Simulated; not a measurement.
Here is the system:

```xyz
1
Lattice="0.0049 1.9388 1.9407 1.9686 -0.0066 1.9523 1.9732 1.9548 -0.0111" Properties=species:S:1:pos:R:3 pbc="T T T"
Pd     0.0000     0.0000     0.0000
```

No spin polarisation.

Level of theory: plane-wave PAW DFT at the PBE level (unnamed code 420 eV), no SOC. k-mesh 20×20×20 (Γ-centred); smearing 0.05 eV (Fermi–Dirac).

Task: What band gap does the calculation give?

Result: Zero.

Task: Estimate the pressure (mean of the normal stresses, compression positive).

Result: 4.0 GPa.

Task: What is the computed space group?

Result: P-1 (No. 2).

The cells carry an imposed strain or load. Stability against distortions was not tested. All final runs are without spin polarisation. The cell was made from Pd in the fcc (Cu type) structure (space group Fm-3m, No. 225) by this change: strain tensor (xx, yy, zz, yz, xz, xy) = (−0.15, −1.08, −0.98, −0.58, +0.01, +0.24) %.
